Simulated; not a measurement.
Consider the following.

```
PbTe
1.0
    0.13343     3.35301     3.35301
    3.35301     0.13343     3.35301
    3.35301     3.35301     0.13343
Te Pb
1 1
Direct
  0.00000   0.00000   0.00000
  0.50000   0.50000   0.50000
```

Computed with r2SCAN with spin-orbit coupling, rigid bands (plane waves, PAW). Condition of this run: uniaxial stress along [111] of -2 GPa (compression positive) (the target of the relaxation). Geometry: cell and atoms relaxed with r2SCAN, then loaded as said.

Problem. Is this a good metal at this level?

Solution. No. No gap is resolved, and few carriers conduct, as in a semimetal or a zero-gap semiconductor. N(E_F) = 0.0154 states/eV a cell at 300 K and the Drude plasma energy along each Cartesian axis is 0.43 eV, several times under that of a simple or noble metal.
